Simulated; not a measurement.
ZnTe (I-4m2), PBEsol with spin-orbit coupling, rigid bands: Condition of this run: uniaxial stress zz = 2 GPa (compression positive) (the target of the relaxation). band gap 0.90 eV, N_c = 6.06e17 cm⁻³ and N_v = 3.54e18 cm⁻³ at 300 K, conductivity masses along x (a = (0.00, 3.10, 2.87) Å; b = (3.10, 0.00, 2.87) Å; c = (3.10, 3.10, 0.00) Å) of 0.0888 mₑ (electrons) and 0.428 mₑ (holes). Take k_BT = 0.02585 eV.

Question: What built-in voltage has an abrupt junction with N_A = 1e16 and N_D = 1e17 cm⁻³, all dopants ionised?

Answer: V_bi = E_g/e − (k_BT/e) ln(N_c N_v/(N_A N_D)) = 0.90 − 0.02585 × 7.67 = 0.70 V. It follows the computed gap one for one.

Question: Find the intrinsic carrier density and the intrinsic Fermi level.

Answer: n_i = √(N_c N_v) exp(−E_g/2k_BT) = 1.46e18 × exp(−17.41) = 4.0e10 cm⁻³. The level lies (k_BT/2) ln(N_v/N_c) = 23 meV from mid-gap (positive towards the conduction band). Each 0.1 eV added to the gap lowers n_i by a factor of 6.9.

Question: What thermal injection velocity √(2k_BT/πm) limits a ballistic channel along the direction named?

Answer: 1.81e7 cm/s for electrons and 8.22e6 cm/s for holes, a ratio of √(m_h/m_e) = 2.20, for dilute carriers.

Rigid, parabolic bands with the computed gap; masses take one relaxation time for all states.
